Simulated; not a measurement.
We consider CaCl2 (P4₂/mnm, No. 136, 6 atoms in the cell; start mp-22904; a measured phase of this formula has another space group), described by LDA (plane waves, PAW).

Numerical settings: plane-wave cutoff 500 eV, 6×6×10 k mesh (along the axes of the cell as run), gaussian smearing 0.02 eV, scalar-relativistic PAW data made under PBE.

Cell (relaxed at this level):

```
CELL_PARAMETERS angstrom
      6.23780     0.00000     0.00000
      0.00000     6.23780     0.00000
      0.00000     0.00000     4.06652
ATOMIC_POSITIONS crystal
  Ca 0.50000 0.50000 0.50000
  Ca 0.00000 0.00000 0.00000
  Cl 0.69720 0.69720 0.00000
  Cl 0.30280 0.30280 0.00000
  Cl 0.80280 0.19720 0.50000
  Cl 0.19720 0.80280 0.50000
```

**Question.** Give the computed band gap.

**Answer.** 
- band gap: 5.06 eV (on the SCF k mesh)

Note: the relaxation could not lower the start's symmetry, so the cell can be a saddle point above a distorted one.

Computed values are for the static lattice.

A start named mp-… is a Materials Project structure, which need not be a measured phase.
